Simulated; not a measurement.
Cell and atoms of molten Ge12Sb12Te28C4: The frame is taken from the liquid, at a set temperature of 1100 K (mean kinetic temperature of the stretch 1030 K), run with the CHGNet potential and a short-range wall. The volume is set by the preparation, not predicted. It is a model cell: composition and starting density were chosen by hand, and all elements were melted together. Levels lie close to the Fermi energy in this frame, and no moments were tried. The stretch lasted under a few ps.

```xyz
56
Lattice="12.0694 0.0000 0.0000 0.0000 12.0694 0.0000 0.0000 0.0000 12.0694" Properties=species:S:1:pos:R:3 pbc="T T T"
Ge    11.9426     8.0085     7.5922
Ge    10.2218    11.7173     1.3014
Ge     2.7427     6.4436     6.5514
Ge     4.3263     0.6595    10.0756
Ge    10.0531     8.4950     4.9492
Ge     4.6019     4.5462     7.5392
Ge     9.6048     1.7531     7.7522
Ge     9.4810     0.0455     9.4911
Ge     6.1571     8.4553     2.3825
Ge     6.8959     9.3166    10.0011
Ge     0.0055     7.7429     0.4310
Ge     1.3062     5.1546     8.0366
Sb     2.2035     8.4830     9.3811
Sb     6.8657     3.1786     4.5439
Sb     9.4812     5.1522     5.0180
Sb     0.3252    10.1327     4.3388
Sb     7.5515     2.6312    11.3203
Sb     1.4833    10.6700     1.4834
Sb     5.1819     5.5635     0.6744
Sb     2.1074     0.2963     4.5620
Sb     1.1716     7.4375     4.4258
Sb    12.0463    11.1331    10.4312
Sb     8.5136     6.5852     2.6561
Sb     4.6609     1.5464     5.2571
Te     5.8500     0.9088     2.6745
Te     5.3927     5.6726     4.6424
Te     1.7020     5.1202     1.0320
Te     2.5235     1.5339     8.3926
Te    10.9757     2.0060    10.0676
Te     4.4267     2.6586    11.8174
Te     7.8801    11.6112    11.6323
Te     8.3355    10.2190     2.8622
Te     3.3316     7.2528     2.0481
Te     4.8418    10.2726     4.2470
Te     8.6317     3.8683     1.5606
Te    11.0797     5.6085    11.2648
Te     2.3266    10.8151     7.1699
Te     5.3919    11.5409     7.9553
Te    10.4003     1.0120     3.6690
Te     4.6435    10.4960    11.5976
Te     1.1758     1.5485     2.0006
Te    10.1701    11.4904     6.3924
Te     9.2791     8.1420     0.4644
Te     9.6310     9.1193     8.8828
Te     4.9767     8.5119     8.3608
Te     2.2859     5.0745    10.3672
Te     7.2691     5.9197    10.9892
Te     6.8969     3.1121     7.6579
Te    11.5883     3.7627     3.6653
Te     6.9575     9.3094     5.6289
Te    10.5451     5.3960     7.5342
Te     1.7648     3.8079     5.6989
C      1.2340     9.5287    10.8791
C      1.2547     9.1596     0.1217
C     11.9633     0.0931     0.2814
C     11.8164     8.3388     5.6822
```

The numbers are results of PBE, scalar-relativistic without spin-orbit coupling, PAW (unnamed code default set, large-core Te) (plane waves to 420 eV), not measurements. Sampling: one k-point at (1/4, 1/4, 1/4); Fermi-Dirac width 0.1 eV; no spin polarisation. One k-point is coarse where levels lie close to the Fermi energy, as here: forces can move by some tenths of an eV/Å on a denser mesh.

Problem. What static pressure (without the ions' kinetic part) does the frame have on this sampling and cutoff?

Solution. 2.00 GPa

Problem. Which atoms bear the largest forces, and how large is the r.m.s. force component?

Solution. Ge8 (2.13 eV/Å along [-0.56, -0.82, 0.14]), Te29 (2.04 eV/Å along [0.49, 0.80, 0.35]), Ge11 (1.70 eV/Å along [-0.36, -0.66, 0.66]), Ge12 (1.70 eV/Å along [-0.82, -0.10, -0.56]), Sb22 (1.69 eV/Å along [-0.17, 0.90, -0.41]), C55 (1.63 eV/Å along [0.12, -0.65, 0.75]), Sb21 (1.58 eV/Å along [0.53, -0.74, -0.42]), Sb18 (1.48 eV/Å along [0.05, 0.82, 0.58]). The r.m.s. component is 0.58 eV/Å.
